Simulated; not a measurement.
# Effect of pressure −1 GPa on Mg2FeH6

Take Mg$_{2}$FeH$_{6}$ (space group Fm-3m, No. 225; a = 6.3591 Å; non-magnetic) as the base.

One thing is altered: hydrostatic tension (pressure −1 GPa).

Level of theory: r2SCAN (PAW, no spin-orbit coupling). k-mesh 9×9×9 (Γ-centred); smearing 0.05 eV (Fermi–Dirac).

| quantity | base | changed | shift |
|---|---|---|---|
| volume per atom | 7.14 Å³ | 7.23 Å³ | +0.09 Å³ |
| density | 2.85 g/cm³ | 2.82 g/cm³ | -0.03 g/cm³ |
| lattice parameter a | 6.359 Å | 6.384 Å | +0.025 Å |
| shortest interatomic distance | 1.545 Å | 1.547 Å | +0.002 Å |
| band gap | 2.48 eV | 2.47 eV | -0.01 eV |
| gap character | direct at X | direct at X | – |
| width of the top valence band | 0.73 eV | 0.72 eV | -0.01 eV |
| electron mass | 2.7 mₑ along k, 0.68 mₑ across (at X) | 2.6 mₑ along k, 0.68 mₑ across (at X) | – |

Load acts through the strain it causes; cell and atoms are relaxed under it. Effective masses come from finite differences of ±0.01 Å⁻¹. Along k means along the line from Γ to the band edge. No phonon test of stability was made. Seeded moments were not kept for the base. All final runs are without spin polarisation.
